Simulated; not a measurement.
The slab is C(100) 2x1 dimer surface, 2 rows of 3 dimers, 6 layers, bottom layer H-capped and fixed, every top atom capped by H; cell 10.1 x 7.5 Å; about 4 Å thick over the host's atoms, 24 atoms held. These are PBE-D3(BJ) (plane waves to 420 eV, PAW) values and carry that method's errors. k mesh 1 x 2 x 1. The slab states were run without spin polarisation. Slab thickness, cell and mesh are as stated and are not converged limits. Energies are static: no zero-point or thermal part. Each state was relaxed from one prepared geometry.

End state of this step: B2H6 exchanges a ligand with a surface C-H group and H2 forms. Atoms near the product:

```
atom   x (Å)  y (Å)   z (Å)
-----  -----  -----  ------
C(1)   2.704  8.175   6.359
H(14)  3.125  8.176   7.374
C(33)  2.704  5.660   6.357
H(46)  3.125  5.659   7.373
C(48)  6.102  8.164   6.349
H(63)  5.676  8.139   7.359
H(79)  4.311  6.990   9.383
C(80)  6.101  5.670   6.351
H(95)  5.682  5.718   7.362
B(a0)  5.570  3.010   7.914
B(a1)  6.265  3.778   9.348
H(a2)  5.340  4.178   8.523
H(a3)  6.546  2.649   8.770
H(a4)  4.768  6.704   9.908
H(a5)  4.648  2.307   8.203
H(a6)  7.211  4.506   9.257
H(a7)  5.748  3.557  10.404
```

Problem. What energy does it take to move H2 into the gas, one a cell, with the surface relaxed behind it, and what are its closest contacts before it leaves?

Solution. 0.08 eV. Its closest contacts to the rest of the cell: H(79)...H(14) 2.62 Å, H(79)...H(46) 2.69 Å, H(79)...H(63) 2.70 Å.
